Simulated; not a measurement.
A run: SrTiO3 with a change (biaxial strain −3.00 %, plane normal [001], relaxed out of plane); PBE (PAW, scalar-relativistic without spin-orbit coupling).

Input:

Input:
```yaml
crystal:
  lattice:
    - [3.8183242552, 0, 0]
    - [0, 3.8183242552, 0]
    - [0, 0, 3.9954630093]
  atoms:
    - { symbol: Sr, position: [0, 0, 0] }
    - { symbol: Ti, position: [0.5, 0.5, 0.5] }
    - { symbol: O, position: [0.5, 0, 0.5] }
    - { symbol: O, position: [0, 0.5, 0.5] }
    - { symbol: O, position: [0.5, 0.5, 0] }
basis: { ecutwfc: 420, ecutrho_ratio: 4, xc_grid: 2, fft_grid_basis: typed }
kpoints: { mp_grid: { grid: [8, 8, 8] } }
hamiltonian:
  xc: pbe
  dispersion: none
  pseudopotentials: { kind: paw }
scf: { occupations: { method: fermi_dirac, width: 0.05 } }
relax: { f_tol: 0.005, max_steps: 50, cell: { stress_tol: 0.01, fix: [a, b, gamma] } }
output: { forces: true, stress: true }
checkpoint: { write: state.ck, write_every: 1000 }
```

Output (explanatory and most iteration lines left out):

```
Relaxation: its limit of steps is 50 (relax.max_steps)
Pseudopotential: Sr, paw, valence charge 10
Pseudopotential: Ti, paw, valence charge 12
Pseudopotential: O, paw, valence charge 6
Crystal: 5 atoms, lattice volume = 58.252 Å³
Basis set: ecut = 420 eV, 1149 PW (Γ), exchange–correlation on 54×54×54 points (8 copies of the dense FFT grid, shifted against one another)
Bands: 25, of which v1, the nominal top of the filled ones, is band 20 counted from 1 (19 counted from 0)
Symmetry: 16 space group operations
Space group: P4/mmm (ITA 123), of the structure as read, at distance tolerance 3.9e-5 Å
k-points: 75 of 512
Functional: x = pbe(κ = 0.804, μ = 0.2195149727645171), c = pbe(β = 0.06672455060314922)
SCF iter   1: F=—  HF=-7754.350321 eV  |F-HF|=—  |Δ(HF+E_count)|=         —  Δρ=1.98e-3  dr2=1.13e-3  ethr=1.77e-3  ⟨swp⟩=7.1  Hψ=9762  notcnv=0
SCF iter   2: F=—  HF=-7754.352906 eV  |F-HF|=—  |Δ(HF+E_count)|=   2.58e-3  Δρ=9.38e-4  dr2=1.71e-4  ethr=2.83e-6  ⟨swp⟩=3.3  Hψ=4246  notcnv=0  defer=1
SCF 1 converged in 6 iterations: F = -7754.352448 eV  dr2 = 1.98e-8
relax step   1: F+E_penalty+E_count = -7754.35244772 eV  Δ(F+E_penalty+E_count) = +0.000e0 eV  max|allowed force component| = 7.321e-29 eV/Å  Δτ_max = 0.0000 Å  P = +9.291 GPa  Ω = 58.252 Å³  fix = [a, b, gamma]  reactions: a +13.079, b +13.079 GPa  (6 SCF iters, dr2 threshold 1.00e-7 eV, accepted)
[... steps on the carried basis left out ...]
relax step   6: F+E_penalty+E_count = -7754.35415546 eV  Δ(F+E_penalty+E_count) = +4.498e-5 eV  max|allowed force component| = 5.680e-29 eV/Å  Δτ_max = 0.0000 Å  P = +8.268 GPa  Ω = 58.586 Å³  energy of the carried Pulay correction = -4.783e-5 eV  fix = [a, b, gamma]  reactions: a +12.402, b +12.402 GPa  (6 SCF iters, dr2 threshold 1.17e-8 eV, accepted)
Crystal: 5 atoms, lattice volume = 58.586 Å³
SCF iter   1: F=—  HF=-7754.354798 eV  |F-HF|=—  |Δ(HF+E_count)|=         —  Δρ=2.86e-5  dr2=2.55e-7  ethr=4.23e-7  ⟨swp⟩=3.8  Hψ=14705  notcnv=0
SCF iter   2: F=—  HF=-7754.354200 eV  |F-HF|=—  |Δ(HF+E_count)|=   5.98e-4  Δρ=1.25e-5  dr2=4.34e-8  ethr=6.38e-10  ⟨swp⟩=3.0  Hψ=3947  notcnv=0
SCF 7 converged in 10 iterations: F = -7754.354200 eV  dr2 = 3.15e-15
SCF converged after 10 iterations
Free energy (F): -7754.354200 eV
Internal energy: -7754.354200 eV  (E = F + TS)
E sigma→0 (E₀):  -7754.354200 eV
Fermi energy:    11.215784 eV
--- Forces (eV/Å), atoms counted from 1 ---
  atom   1  Sr    -0.00000000    -0.00000000     0.00000000
  atom   2  Ti     0.00000000     0.00000000     0.00000000
  atom   3  O     -0.00000000     0.00000000     0.00000000
  atom   4  O      0.00000000     0.00000000     0.00000000
  atom   5  O     -0.00000000    -0.00000000     0.00000000
--- Stress (GPa, compression-positive) ---
       12.401663       0.000000       0.000000
        0.000000      12.401663       0.000000
        0.000000       0.000000       0.003157
  P = ⅓ Tr σ = 8.2688 GPa (82.688 kbar)
--- Relaxed structure (5 steps of the walk, 5 accepted, 2 SCFs on fresh bases) ---
  cell:  # Å, volume = 58.5865 Å³
    - [3.8183242552, 0.0, 0.0]
    - [0.0, 3.8183242552, 0.0]
    - [0.0, 0.0, 4.0183875240769575]
  atoms:
    - { symbol: Sr, position: [-1.9229922400964804e-34, -3.7198866283970065e-35, 0.0] }
    - { symbol: Ti, position: [0.49999999999999994, 0.49999999999999994, 0.49999999999999994] }
    - { symbol: O, position: [0.49999999999999994, 6.935381849559184e-36, 0.49999999999999994] }
    - { symbol: O, position: [1.1033562033425433e-34, 0.49999999999999994, 0.49999999999999994] }
    - { symbol: O, position: [0.49999999999999994, 0.49999999999999994, 0.0] }
```

No phonon test of stability was made. The final runs are not spin-polarised. The cell was made from SrTiO3 in the cubic perovskite structure (space group Pm-3m, No. 221) by this change: biaxial strain −3.00 %, plane normal [001], relaxed out of plane. Many cubic perovskites are stable only at high temperature; tilts and polar distortions were not tested.
